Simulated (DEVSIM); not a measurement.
Device: TiN/AlN/p-GaSb capacitor, at 300 K.

| layer (left to right) | material | thickness (nm) | Na (cm⁻³) |
|---|---|---|---|
| 1 | AlN | 17.0 | - |
| 2 | GaSb | 840 | 5.1e17 |

Metal gate on the left, work function 4.7 eV. Fixed charge at the semiconductor interface 3.2e10 cm⁻² (in units of +e); no interface traps.

Constants are typed, rounded textbook-type inputs, not results; the design itself was drawn at random and stands for no fabricated device. Values at 300 K.

| parameter | AlN | GaSb |
|---|---|---|
| gap (eV) | 6.1 | 0.726 |
| affinity (eV) | 1.9 | 4.06 |
| permittivity | 8.5 | 15.7 |
| Nc (cm⁻³) | - | 2.1e17 |
| Nv (cm⁻³) | - | 1.8e19 |

DEVSIM, 1D Poisson equation in equilibrium, Boltzmann statistics, complete ionisation; no quantum confinement or tunnelling. Metal contacts follow the ideal Schottky-Mott rule: no Fermi-level pinning, no interface dipoles.

Question: Tabulate band edges, carrier densities and field at 1.0 V on the gate.

Answer: Energies count from the Fermi level of the right contact; mesh points crowd at the junctions.

```tsv
x (μm)	Ec (eV)	Ev (eV)	n (cm⁻³)	p (cm⁻³)	field (V/cm)
0.000	1.800	-4.300	< 1e2	< 1e2	370000
0.001142	1.842	-4.258	< 1e2	< 1e2	370000
0.003251	1.919	-4.181	< 1e2	< 1e2	370000
0.007394	2.071	-4.029	< 1e2	< 1e2	370000
0.01332	2.287	-3.813	< 1e2	< 1e2	370000
0.01562	2.372	-3.728	< 1e2	< 1e2	370000
0.01687	2.417	-3.683	< 1e2	< 1e2	370000
0.01854	0.292	-0.434	2.6e12	9.3e11	190000
0.02135	0.344	-0.382	3.5e11	6.9e12	180000
0.02704	0.435	-0.291	1.0e10	2.3e14	140000
0.03862	0.561	-0.165	7.9e7	3.0e16	76000
0.07658	0.633	-0.093	4800000	5.0e17	580
0.1394	0.634	-0.092	4700000	5.1e17	≈ 0
0.2671	0.634	-0.092	4700000	5.1e17	≈ 0
0.5775	0.634	-0.092	4700000	5.1e17	≈ 0
0.7247	0.634	-0.092	4700000	5.1e17	≈ 0
0.7926	0.634	-0.092	4700000	5.1e17	≈ 0
0.8259	0.634	-0.092	4700000	5.1e17	≈ 0
0.8457	0.634	-0.092	4700000	5.1e17	≈ 0
0.8520	0.634	-0.092	4700000	5.1e17	≈ 0
0.8552	0.634	-0.092	4700000	5.1e17	≈ 0
0.8570	0.634	-0.092	4700000	5.1e17	≈ 0
```
